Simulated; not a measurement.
```yaml
crystal:
  lattice:
    - [7.01030, 0.00000, 0.00000]
    - [0.00000, 6.64665, 0.00000]
    - [0.00000, 0.00000, 30.85620]
  atoms:
    - { symbol: Zn, position: [0.99340, 0.99515, 0.00373] }
    - { symbol: Se, position: [0.00202, 0.36600, 0.00475] }
    - { symbol: Zn, position: [0.67327, 0.49515, 0.00373] }
    - { symbol: Se, position: [0.66465, 0.86600, 0.00475] }
    - { symbol: Zn, position: [0.49794, 0.99467, 0.06951] }
    - { symbol: Se, position: [0.50103, 0.36811, 0.06853] }
    - { symbol: Zn, position: [0.16872, 0.49467, 0.06951] }
    - { symbol: Se, position: [0.16563, 0.86811, 0.06853] }
    - { symbol: Zn, position: [0.99958, 0.99377, 0.13437] }
    - { symbol: Se, position: [0.00046, 0.36804, 0.13471] }
    - { symbol: Zn, position: [0.66709, 0.49377, 0.13437] }
    - { symbol: Se, position: [0.66621, 0.86804, 0.13471] }
    - { symbol: Zn, position: [0.49948, 0.99412, 0.20014] }
    - { symbol: Se, position: [0.50048, 0.36834, 0.20014] }
    - { symbol: Zn, position: [0.16719, 0.49412, 0.20014] }
    - { symbol: Se, position: [0.16619, 0.86834, 0.20014] }
    - { symbol: Zn, position: [0.99958, 0.99377, 0.26590] }
    - { symbol: Se, position: [0.00046, 0.36804, 0.26557] }
    - { symbol: Zn, position: [0.66709, 0.49377, 0.26590] }
    - { symbol: Se, position: [0.66621, 0.86804, 0.26557] }
    - { symbol: Zn, position: [0.49794, 0.99467, 0.33076] }
    - { symbol: Se, position: [0.50103, 0.36811, 0.33174] }
    - { symbol: Zn, position: [0.16872, 0.49467, 0.33076] }
    - { symbol: Se, position: [0.16563, 0.86811, 0.33174] }
    - { symbol: Zn, position: [0.99340, 0.99515, 0.39655] }
    - { symbol: Se, position: [0.00202, 0.36600, 0.39552] }
    - { symbol: Zn, position: [0.67327, 0.49515, 0.39655] }
    - { symbol: Se, position: [0.66465, 0.86600, 0.39552] }
    - { symbol: Cd, position: [0.49366, 0.99612, 0.46732] }
    - { symbol: Se, position: [0.53608, 0.39131, 0.46702] }
    - { symbol: Cd, position: [0.17300, 0.49612, 0.46732] }
    - { symbol: Se, position: [0.13058, 0.89131, 0.46702] }
    - { symbol: Cd, position: [0.98425, 0.99905, 0.54431] }
    - { symbol: Se, position: [0.04332, 0.39070, 0.54560] }
    - { symbol: Cd, position: [0.68241, 0.49905, 0.54431] }
    - { symbol: Se, position: [0.62335, 0.89070, 0.54560] }
    - { symbol: Cd, position: [0.48099, 0.00123, 0.62280] }
    - { symbol: Se, position: [0.54589, 0.39142, 0.62242] }
    - { symbol: Cd, position: [0.18567, 0.50123, 0.62280] }
    - { symbol: Se, position: [0.12077, 0.89142, 0.62242] }
    - { symbol: Cd, position: [0.98121, 0.99996, 0.70014] }
    - { symbol: Se, position: [0.04594, 0.39046, 0.70014] }
    - { symbol: Cd, position: [0.68546, 0.49996, 0.70014] }
    - { symbol: Se, position: [0.62073, 0.89046, 0.70014] }
    - { symbol: Cd, position: [0.48099, 0.00123, 0.77748] }
    - { symbol: Se, position: [0.54589, 0.39142, 0.77785] }
    - { symbol: Cd, position: [0.18567, 0.50123, 0.77748] }
    - { symbol: Se, position: [0.12077, 0.89142, 0.77785] }
    - { symbol: Cd, position: [0.98425, 0.99905, 0.85596] }
    - { symbol: Se, position: [0.04332, 0.39070, 0.85468] }
    - { symbol: Cd, position: [0.68241, 0.49905, 0.85596] }
    - { symbol: Se, position: [0.62335, 0.89070, 0.85468] }
    - { symbol: Cd, position: [0.49366, 0.99612, 0.93295] }
    - { symbol: Se, position: [0.53608, 0.39131, 0.93326] }
    - { symbol: Cd, position: [0.17300, 0.49612, 0.93295] }
    - { symbol: Se, position: [0.13058, 0.89131, 0.93326] }
```

Level of theory: PBE (plane waves to 420 eV, PAW). Scalar-relativistic, without spin–orbit coupling; PBE gaps are too small against experiment. Its k-point mesh 4×4×1, Fermi–Dirac width 0.01 eV.

Question: This cell holds two materials in layers. Name them, and give its gap and band alignment.

Answer: A (11-20) superlattice of 7 layers of ZnSe and 7 of CdSe (both in the wurtzite type), in-plane lattice that of ZnSe; the cell holds Zn14Se28Cd14 (ZnSe held in this type, which need not be the stable form). Offsets are the edge of CdSe less that of ZnSe.
The strain of bulk CdSe held on this lattice, in plane and along the normal comes out as -7.65 and -7.10 %, then +9.16 % and the PBE gap of the superlattice over the mesh and listed points off it comes out as 0.81 eV. The valence offset, CdSe less ZnSe (PBE) is +0.03 eV.
